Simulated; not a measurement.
A structure of (Si)7/(ZnS)7 zinc blende (110) superlattice on Si +2.0% off equilibrium:

```yaml
crystal:
  lattice:
    - [3.94642, 0.00000, 0.00000]
    - [0.00000, 5.57670, 0.00000]
    - [0.00000, 0.00000, 26.61996]
  atoms:
    - { symbol: Si, position: [0.00000, 0.00000, 0.00000] }
    - { symbol: Si, position: [0.50000, 0.25000, 0.00000] }
    - { symbol: Si, position: [0.50000, 0.50000, 0.07165] }
    - { symbol: Si, position: [0.00000, 0.75000, 0.07165] }
    - { symbol: Si, position: [0.00000, 0.00000, 0.14331] }
    - { symbol: Si, position: [0.50000, 0.25000, 0.14331] }
    - { symbol: Si, position: [0.50000, 0.50000, 0.21496] }
    - { symbol: Si, position: [0.00000, 0.75000, 0.21496] }
    - { symbol: Si, position: [0.00000, 0.00000, 0.28662] }
    - { symbol: Si, position: [0.50000, 0.25000, 0.28662] }
    - { symbol: Si, position: [0.50000, 0.50000, 0.35827] }
    - { symbol: Si, position: [0.00000, 0.75000, 0.35827] }
    - { symbol: Si, position: [0.00000, 0.00000, 0.42993] }
    - { symbol: Si, position: [0.50000, 0.25000, 0.42993] }
    - { symbol: Zn, position: [0.50000, 0.50000, 0.50136] }
    - { symbol: S, position: [0.00000, 0.75000, 0.50136] }
    - { symbol: Zn, position: [0.00000, 0.00000, 0.57256] }
    - { symbol: S, position: [0.50000, 0.25000, 0.57256] }
    - { symbol: Zn, position: [0.50000, 0.50000, 0.64376] }
    - { symbol: S, position: [0.00000, 0.75000, 0.64376] }
    - { symbol: Zn, position: [0.00000, 0.00000, 0.71496] }
    - { symbol: S, position: [0.50000, 0.25000, 0.71496] }
    - { symbol: Zn, position: [0.50000, 0.50000, 0.78617] }
    - { symbol: S, position: [0.00000, 0.75000, 0.78617] }
    - { symbol: Zn, position: [0.00000, 0.00000, 0.85737] }
    - { symbol: S, position: [0.50000, 0.25000, 0.85737] }
    - { symbol: Zn, position: [0.50000, 0.50000, 0.92857] }
    - { symbol: S, position: [0.00000, 0.75000, 0.92857] }
```

Computed with PBE (plane waves to 420 eV, PAW). Spin–orbit coupling is left out. Its k-point mesh 6×4×1, Fermi–Dirac width 0.01 eV.

What forces act on the atoms (eV/Å, in the order given), and what is the pressure?


| atom | Fx | Fy | Fz |
|---|---|---|---|
| Si1 | 0.000 | 0.106 | -0.045 |
| Si2 | 0.000 | -0.476 | -0.267 |
| Si3 | 0.000 | 0.016 | 0.187 |
| Si4 | 0.000 | -0.585 | -0.280 |
| Si5 | 0.000 | 0.445 | -0.007 |
| Si6 | 0.000 | -0.163 | -0.010 |
| Si7 | 0.000 | 0.175 | 0.000 |
| Si8 | 0.000 | -0.412 | 0.000 |
| Si9 | 0.000 | 0.445 | 0.007 |
| Si10 | 0.000 | -0.163 | 0.010 |
| Si11 | 0.000 | 0.016 | -0.187 |
| Si12 | 0.000 | -0.585 | 0.280 |
| Si13 | 0.000 | 0.106 | 0.045 |
| Si14 | 0.000 | -0.476 | 0.267 |
| Zn15 | 0.000 | -0.186 | -0.219 |
| S16 | 0.000 | 0.750 | -0.396 |
| Zn17 | 0.000 | 0.338 | 0.082 |
| S18 | 0.000 | -0.056 | 0.283 |
| Zn19 | 0.000 | 0.069 | -0.003 |
| S20 | 0.000 | -0.167 | -0.067 |
| Zn21 | 0.000 | 0.217 | 0.000 |
| S22 | 0.000 | -0.161 | 0.000 |
| Zn23 | 0.000 | 0.069 | 0.003 |
| S24 | 0.000 | -0.167 | 0.067 |
| Zn25 | 0.000 | 0.338 | -0.082 |
| S26 | 0.000 | -0.056 | -0.283 |
| Zn27 | 0.000 | -0.186 | 0.219 |
| S28 | 0.000 | 0.750 | 0.396 |

Pressure: -1.88 GPa.
